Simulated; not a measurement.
The program is run on Au3Cl (I4/mmm, 4 atoms in the cell), and the run fails. The aim is a self-consistent single point with DFT, r2SCAN, plane waves, default PAW files made with PBE.

Cell that was meant: a = 5.1641 Å, b = 5.1641 Å, c = 5.1641 Å, α = 131.27°, β = 131.27°, γ = 71.39°.

Part of the input:

Input:
```yaml
# Au3Cl
crystal:
  lattice:
    - [-1.127396, 1.127396, 2.219406]
    - [1.127396, -1.127396, 2.219406]
    - [1.127396, 1.127396, -2.219406]
  atoms:
    - { symbol: Au, position: [0.750000, 0.250000, 0.500000] }
    - { symbol: Au, position: [0.250000, 0.750000, 0.500000] }
    - { symbol: Au, position: [0.500000, 0.500000, 0.000000] }
    - { symbol: Cl, position: [0.000000, 0.000000, 0.000000] }
basis:
  ecutwfc: 500.0 eV
kpoints:
```

The program printed (abridged):

```
SCF iter   1: F=—  HF=-40482.428260 eV  |F-HF|=—  |Δ(HF+E_count)|=         —  Δρ=4.42e0  dr2=1.40e3  dr2_τ=2.64e2  ethr=1.77e-3  ⟨swp⟩=11.8  Hψ=26592  notcnv=0  defer=62
all-band conjugate gradients solve this SCF's bands
preconditioner: auto → LDOS
SCF iter   2: F=—  HF=-40011.530297 eV  |F-HF|=—  |Δ(HF+E_count)|=    4.71e2  Δρ=1.63e0  dr2=1.39e2  dr2_τ=2.70e2  ethr=1.77e-3  ⟨swp⟩=11.5  Hψ=26373  notcnv=0  defer=232
   [... lines left out ...]
SCF iter   8: F=—  HF=-39956.683867 eV  |F-HF|=—  |Δ(HF+E_count)|=   2.91e-6  Δρ=4.47e-4  dr2=6.90e-6  dr2_τ=6.92e-6  ethr=1.63e-7  ⟨swp⟩=2.6  Hψ=5903  notcnv=0  defer=180
SCF iter   9: F=—  HF=-39956.683862 eV  |F-HF|=—  |Δ(HF+E_count)|=   4.05e-6  Δρ=1.04e-4  dr2=3.81e-7  dr2_τ=3.33e-7  ethr=1.08e-8  ⟨swp⟩=2.5  Hψ=6133  notcnv=0  defer=180
SCF iter  10: F=-39956.683862 eV  HF=-39956.683862 eV  |F-HF|=1.31e-10  |Δ(HF+E_count)|=   6.87e-8  Δρ=4.30e-6  dr2=3.99e-10  dr2_τ=8.13e-10  ethr=1.56e-10  ⟨swp⟩=17.0  Hψ=25782  notcnv=0
Error: refused after 10 iterations: one_centre_occupation = 2.26e0 (threshold 2.00e0); read on the Au atom at site 1 (counted from 0), in its partial waves of l = 1. The loop had accepted its state. The figure is how many electrons the atom's PAW partial-wave expansion lays in one spin orbital inside its sphere. Of a state that the partial waves describe, at an atom whose sphere does not reach far into another's, it is at most what a level can hold: about one, and more with the corrected tetrahedra; the threshold leaves room over one. Most likely the run has filled a ghost state, a level that the dataset's projectors bind and the atom lacks (a dataset that is sound under one [...]
```

### Question
What caused this, and what should be changed?

### Answer
The fault is this: lattice multiplied by the bohr radius once too often. 1 bohr is 0.529 Å, so a mix-up scales every length by 1.89 or 0.529 and the volume by 6.75 or 0.148. To fix it, give the lengths in the unit that the key or card expects. The run ended without a result after 10 iterations.

An input that runs soundly differs in these lines (not the only fix; some lines may just follow from the change or write a value another way):
```diff
-    - [-1.127396, 1.127396, 2.219406]
-    - [1.127396, -1.127396, 2.219406]
-    - [1.127396, 1.127396, -2.219406]
+    - [-2.130470, 2.130470, 4.194070]
+    - [2.130470, -2.130470, 4.194070]
+    - [2.130470, 2.130470, -4.194070]
```

With that input, the run converged in 8 iterations: free energy E − TS (on the zero of these files) -40572.9320 eV; Fermi level (on the code's own zero) 14.74 eV; pressure -2.88 GPa (DFT, r2SCAN, plane waves, default PAW files made with PBE).

On the sound input: the starting cell comes from a database of computed structures (which also holds hypothetical and non-ambient phases and stackings), without a prior relaxation at this level. Spin-orbit coupling is off. The program's pressure includes its estimate of the finite-basis (Pulay) stress. The run gives no clean gap (levels at the Fermi energy touch, overlap or are partly filled at this smearing), which alone does not show that the compound is a metal.
